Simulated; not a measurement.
MoPt2 (Immm, No. 71) was calculated with RPBE (PAW).

Settings: plane-wave cutoff 520 eV, no spin polarisation, scalar-relativistic PAW data made under PBE.

Computed at the level's own relaxed cell.

Estimate the volume per atom that the calculation returns.


- volume per atom = 15.62 Å³/atom

Note: the relaxation could not lower the start's symmetry, so the cell can be a saddle point above a distorted one; the bulk modulus comes from volumes at which shape and atoms were relaxed.

Spin–orbit coupling is not included.

Computed values are for the static lattice.
